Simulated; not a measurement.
# F on a O site (surface) in a 2x2 cell of the 1x1 (10-10) surface of wurtzite ZnO (cut with top plane O + Zn)

Host crystal: wurtzite ZnO, with a band gap (PBE, scalar-relativistic without spin-orbit coupling).

These are PBE (plane waves to 420 eV, PAW) values and carry that method's errors.

Set-up: 64 atoms, 9.4 Å thick at the start (thin: gaps and levels are the slab's own); mesh 3x2x1; 0.01 eV smearing; dipole correction on; 12 atoms held, the rest relaxed; held to the start's symmetry, so lower structures may exist; spin-polarised, no spin-orbit, no U. The slab shows no gap over 0.04 eV on its mesh. The starting moment vanished.

- formation energy against ½ F2(g), ½ O2(g) = -0.56 eV
- change of the step from the bottom to the top vacuum level, against the clean slab = -0.58 eV
- energy released by relaxation = 0.70 eV
- largest move of a host atom = 0.22 Å
